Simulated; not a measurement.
**(Ru,Ta): Ru₇Ta**

A 16-atom cell of (Ru,Ta) started in the hexagonal close-packed structure, site fractions Ru 0.875, Ta 0.125, short-range order -0.05 among the nearest mixed sites (0 is random, a negative value favours unlike neighbours), space group Cm at the end.

Level of theory: r2SCAN (plane waves to 500 eV, PAW). Spin–orbit coupling is left out; the runs are not spin-polarised. Its k-point mesh 6×6×6, Fermi–Dirac width 0.05 eV.

The volume per atom comes out as 14.02 Å³ and the Ru–Ru bonds comes out as 2.701 Å on average, from 2.613 to 2.807 (73). The shortest Ru–Ta bond is 2.651 Å and the Ta–Ta bonds is 2.886 Å on average, from 2.886 to 2.886 (1).

```xyz
16
Lattice="-0.0026 -4.7494 -4.3326 0.0026 4.7494 -4.3326 5.4505 0.0027 4.3326" Properties=species:S:1:pos:R:3 pbc="T T T"
Ru     1.3320    -0.7639    -3.2864
Ru     5.4799     1.6104     1.0508
Ru     5.4773    -3.1390     1.1156
Ru     4.0673    -0.7940     1.0781
Ru     2.7205     1.5662    -3.1971
Ru     2.7179    -3.1832    -3.3019
Ru     1.3346     3.9855    -3.2126
Ru     4.0673    -0.7940    -3.2444
Ta     2.6807    -1.5533    -1.0832
Ru     1.3846     0.8065    -1.0832
Ru     1.3694     0.7755    -5.4158
Ru    -0.0169     3.1259    -5.4158
Ru     4.1189     0.8049    -1.0832
Ta     4.1680    -4.0265    -1.0832
Ru     2.6871     3.1745    -1.0832
Ru     0.0154    -1.5741    -5.4158
```
